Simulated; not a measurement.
Consider a periodic stack without vacuum, rock-salt NbN (1 1 1) on wurtzite ZnO (1 0 0) (film strained to the substrate, started from cuts of the bulks and a machine-learned relaxation; slabs Zn10O10 and N8Nb8, which can lie off the formulas): substrate slab Zn10O10, film N8Nb8, surface cells [[0, 1], [-1, 0]] and [[-1, 2], [-1, 0]], film strained by -2.2 and +4.9 %, outermost planes OZn/OZn and N/Nb as cut, which need not be the usual terminations and can put a slab off its formula. Its start:

```xyz
36
Lattice="5.2938 0.0000 0.0418 0.0000 3.2795 -0.0625 -0.2356 0.8717 25.1821" Properties=species:S:1:pos:R:3 pbc="T T T"
Zn     2.8913     1.5939     2.0622
Zn     0.0818     3.2045     0.7610
O      4.8751     1.5861     2.0561
O      2.3324     3.2169     1.0133
Zn     2.8187     3.2684     4.8632
Zn     0.1853     1.6084     3.9059
O      4.8252     3.2667     4.8689
O      2.1945     1.6108     3.9114
Zn     2.7822     1.6892     7.7494
Zn     0.1464     3.3070     6.7412
O      4.7897     1.6857     7.7576
O      2.1553     3.3106     6.7442
Zn     2.7302     3.4286    10.5525
Zn     0.0971     1.7513     9.6357
O      4.7342     3.4086    10.5905
O      2.1037     1.7689     9.6267
Zn     2.6124     1.9105    13.4188
Zn     0.0251     3.4747    12.4685
O      4.6589     1.8467    13.4647
O      2.0285     3.5336    12.4325
N      0.5008     0.2496    15.4066
N      2.7777     2.0988    15.3875
N      3.9880     0.8414    17.6932
N      1.2169     2.2414    17.7801
N      2.1847     0.8081    20.2706
N      4.7687     2.3537    20.2493
N      0.5122     0.7922    22.8156
N      2.9792     2.4037    22.8330
Nb     4.7557     1.8950    15.6627
Nb     2.1877     0.4955    16.6529
Nb     3.0588     2.4919    19.0009
Nb     0.3604     0.7226    18.9502
Nb     1.2601     2.4009    21.4310
Nb     3.9459     0.7350    21.6064
Nb     4.8167     2.4357    23.8605
Nb     2.2386     0.7873    24.1922
```

The start was prepared with a machine-learned potential, and the result is one local minimum, with the in-plane cell held and forces under 0.04 eV/Å; the film can end far from its bulk form.

The numbers are results of PBE (plane waves to 420 eV, PAW), not measurements. Spin–orbit coupling is left out; the runs are not spin-polarised; PBE gaps are too small against experiment. Its k-point mesh 6×10×1, Fermi–Dirac width 0.05 eV.

Task: Predict the relaxed interface.

Result: 
```
Quantity                                                                                   Result
--------------------------------------------------------------------------------  ---------------
interface area                                                                            17.4 Å²
period                                                                                    25.41 Å
heights between the nearest atoms of the two slabs at the two interfaces          1.71 and 1.87 Å
Nb–Zn contacts across the interfaces within 1.22 times the sum of covalent radii  10, mean 3.23 Å
Nb–O contacts across the interfaces within 1.22 times the sum of covalent radii    2, mean 1.99 Å
N–Zn contacts across the interfaces within 1.22 times the sum of covalent radii    1, mean 2.07 Å
```
